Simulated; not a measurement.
Input and output of a self-consistent single point for Ni (Fm-3m, 1 atom in the cell) (unnamed code).

Level of theory: PBE, PAW files (plane waves; the unnamed code).

```
CELL_PARAMETERS angstrom
      0.00000     1.74244     1.74244
      1.74244     0.00000     1.74244
      1.74244     1.74244     0.00000
ATOMIC_POSITIONS crystal
  Ni 0.00000 0.00000 0.00000
```
Moments meant for the start (each program seeds them in its own way; μB, in the order of the atoms Ni): 2.0.

Reference input (self-consistent single point, DFT, PBE, plane waves, PAW files): basis.ecutwfc = 420 eV; kpoints.mp_grid.grid = 21 21 21; hamiltonian.xc = pbe; hamiltonian.pseudopotentials = {kind: paw} (the program's default PAW files); magnetization.spin_polarized = true; scf.occupations.method = fermi_dirac; scf.occupations.width = 0.1 eV. This run's input differs from it in these lines:

Unnamed-code input:
```diff
@@ -9,3 +9,3 @@
 basis:
-  ecutwfc: 420.0 eV
+  ecutwfc: 630.0 eV
 kpoints:
```

Output (repeated stretches shortened):

```
SCF iter   1: F=—  HF=-5839.276781 eV  |F-HF|=—  |Δ(HF+E_count)|=         —  Δρ=1.90e-1 (↑1.90e-1 ↓8.93e-2)  dr2=7.72e-1  dr2_m=1.84e0  M=0.896 μB ∫|m|=0.958 μB  β_m=0.30  ethr=3.10e-3  ⟨swp⟩=3.5  Hψ=35562  notcnv=0
Mixer restart at iter 1: flushing history
all-band conjugate gradients solve this SCF's bands
preconditioner: auto → none
   [... lines left out ...]
SCF iter   8: F=—  HF=-5839.749708 eV  |F-HF|=—  |Δ(HF+E_count)|=   2.97e-8  Δρ=6.62e-6 (↑2.03e-6 ↓6.62e-6)  dr2=1.28e-9  dr2_m=1.50e-9  M=0.611 μB ∫|m|=0.696 μB  β_m=0.98  ethr=7.42e-11  ⟨swp⟩=2.8  Hψ=14422  notcnv=0  defer=131
SCF iter   9: F=-5839.749708 eV  HF=-5839.749708 eV  |F-HF|=7.59e-10  |Δ(HF+E_count)|=  6.04e-10  Δρ=2.35e-6 (↑1.62e-6 ↓2.35e-6)  dr2=8.81e-10  dr2_m=1.90e-11  M=0.611 μB ∫|m|=0.696 μB  ethr=7.13e-12  ⟨swp⟩=2.7  Hψ=26429  notcnv=0
SCF 1 converged in 9 iterations: F = -5839.749708 eV  dr2 = 8.81e-10
Magnetization: 0.6115 μB (9.3057 up, 8.6943 down)
Absolute magnetization: 0.6968 μB (∫|ρ↑−ρ↓|, with the PAW one-centre terms)
Spin contamination: 0.0063 ħ² per cell (⟨S²⟩ above its minimum at these occupations)
Per-site moments (μB) at R_I (Å): [(0.6478275578917336, 1.0164751903438176)]
Free energy (F): -5839.749708 eV
Internal energy: -5839.697389 eV  (E = F + TS)
E sigma→0 (E₀):  -5839.723548 eV
Entropy (-TS):   -0.052319 eV (-52.319 meV/atom)
Fermi energy:    18.576349 eV
--- Forces (eV/Å), atoms counted from 1 ---
  atom   1  Ni    -0.00000000     0.00000000     0.00000000
--- Stress (GPa, compression-positive) ---
        6.427630       0.000000       0.000000
        0.000000       6.427630      -0.000000
        0.000000      -0.000000       6.427630
  P = ⅓ Tr σ = 6.4276 GPa (64.276 kbar)
  The stress holds the Pulay correction. Without it, at fixed plane waves, as pw.x and ABINIT print it: P = 6.3870 GPa
```

The run converged in 9 iterations. Against the reference run the free energy goes down by 4.4 meV/atom, the pressure moves little (6.52 to 6.43 GPa) and the size of the net moment stays at 0.61 μB/atom.

The starting cell comes from a database of computed structures (which also holds hypothetical and non-ambient phases and stackings), without a prior relaxation at this level. Its lattice was rescaled by a random factor within 2.5 % of one. With one magnetic atom in the cell only a parallel order is possible. The unnamed code's pressure includes its estimate of the finite-basis (Pulay) stress.
